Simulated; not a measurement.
## InBi: response to strain

The reference is InBi (space group P4/nmm, No. 129; relaxed with 0.1 eV smearing).

```xyz
4
Lattice="4.9221 0.0000 0.0000 0.0000 4.9221 0.0000 0.0000 0.0000 4.8601" Properties=species:S:1:pos:R:3 pbc="T T T"
In     0.0000     0.0000     0.0000
In     2.4611     2.4611     0.0000
Bi     0.0000     2.4611     1.9607
Bi     2.4611     0.0000     2.8994
```

Cartesian axes are those of the cell as printed.

Strains are applied to the cell and any free atomic positions relax; under biaxial strain the out-of-plane vector relaxes too.

Method: PBE-D3(BJ)/PAW, without spin-orbit coupling, earlier PAW set.

Candidates:
(a) isotropic strain +2.42 %
(b) strain tensor (xx, yy, zz, yz, xz, xy) = (−0.32, +0.08, −0.98, −1.00, −0.52, +1.06) %
(c) biaxial strain −3.27 %, plane normal [001], relaxed out of plane
(d) biaxial strain +3.82 %, plane normal [001], relaxed out of plane
(e) isotropic strain +2.04 %

Notes on the quantities. energy relative to the base: free energy F.

Order them by energy relative to the base, highest first.

(a) isotropic strain +2.42 % (+18 meV/atom), (e) isotropic strain +2.04 % (+13 meV/atom), (d) biaxial strain +3.82 %, plane normal [001], relaxed out of plane (+12 meV/atom), (c) biaxial strain −3.27 %, plane normal [001], relaxed out of plane (+9.7 meV/atom), (b) strain tensor (xx, yy, zz, yz, xz, xy) = (−0.32, +0.08, −0.98, −1.00, −0.52, +1.06) % (+2.8 meV/atom)

Stability against distortions was not tested.
